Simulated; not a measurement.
Nb, response to strain

Start from Nb in the bcc (W type) structure (space group Im-3m, No. 229; a = 3.304 Å; relaxed with 0.1 eV smearing).

Strains are applied to the cell and any free atomic positions relax.

Computed with r2SCAN/PAW, without spin-orbit coupling.

Candidates:
(a) isotropic strain −0.50 %
(b) isotropic strain −3.00 %
(c) isotropic strain −1.00 %

Notes on the quantities. energy relative to the base: free energy F.

Task: Order them by energy relative to the base, lowest first.

Result: (a) isotropic strain −0.50 % (+2.2 meV/atom), (c) isotropic strain −1.00 % (+9.0 meV/atom), (b) isotropic strain −3.00 % (+86 meV/atom)

No phonon test of stability was made. The final runs are not spin-polarised.
